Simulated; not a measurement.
The starting structures come from a database of crystals and need not be the phases stable at ambient conditions.

 Where the default PAW files enter, the runs use the earlier of the program's two default sets.

Data:

```yaml
crystal:
  lattice:
    - [4.14977, 0.00000, 0.00000]
    - [0.00000, 9.29283, 0.00000]
    - [0.00000, 0.00000, 4.14977]
  atoms:
    - { symbol: Ba, position: [0.00000, 0.78212, 0.00000] }
    - { symbol: Ba, position: [0.00000, 0.21788, 0.00000] }
    - { symbol: Ba, position: [0.50000, 0.50000, 0.50000] }
    - { symbol: Zn, position: [0.50000, 0.00000, 0.50000] }
    - { symbol: N, position: [0.50000, 0.19946, 0.50000] }
    - { symbol: N, position: [0.50000, 0.80054, 0.50000] }
    - { symbol: O, position: [0.00000, 0.50000, 0.00000] }
```

Space group of this cell: P4/mmm. The cell is taken as given; by r2SCAN its mean pressure is -2.4 GPa.

Transport runs along the normal of the first two printed cell vectors, the (100) plane of the conventional cell.

The gap is the functional's own. No spin-orbit coupling. Mid-gap values are interpolated on the energy grid.

Problem. State the band gap and the smallest decay constant κ at mid-gap according to r2SCAN run with an electronic-structure code.

Solution. Gap 0.73 eV on a 8×4×8 mesh; κ = 0.169 1/Å, at (0.000, 0.500) of the in-plane reciprocal vectors. At the zone centre, at the nearest computed energy, the slowest state has κ = 0.20 1/Å.
